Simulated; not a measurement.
## LiCl, response to strain

The reference is LiCl in the rock salt structure (space group Fm-3m, No. 225).

```yaml
crystal:
  lattice:
    - [0.00000, 2.57519, 2.57519]
    - [2.57519, 0.00000, 2.57519]
    - [2.57519, 2.57519, 0.00000]
  atoms:
    - { symbol: Li, position: [0.00000, 0.00000, 0.00000] }
    - { symbol: Cl, position: [0.50000, 0.50000, 0.50000] }
```

Cartesian axes are those of the cell as printed.

Strains are applied to the cell and any free atomic positions relax; under biaxial strain the out-of-plane vector relaxes too.

Method: plane-wave PAW DFT at the PBE level (unnamed code 420 eV), no SOC.

Notes on the quantities. energy relative to the base: free energy F.

| biaxial strain, plane normal [001], relaxed out of plane (%) | energy relative to the base (meV/atom) |
|---|---|
| -3 | 6.1 |
| -2.5 | 4.1 |
| -2 | 2.6 |
| -1.5 | ? |
| -1 | 0.6 |
| -0.5 | 0.1 |
| 0 | 0.0 |

Problem. Fit ΔE = Aε² + Bε³ (ε in %) to the rows shown and predict the withheld row.

Solution. Least squares on the printed values gives A = 0.573 and B = -0.035 meV/atom (largest residual 0.0 meV/atom); this predicts 1.4 meV/atom, and the run gives 1.4 meV/atom, in agreement.

Whether these cells are dynamically stable was not tested.
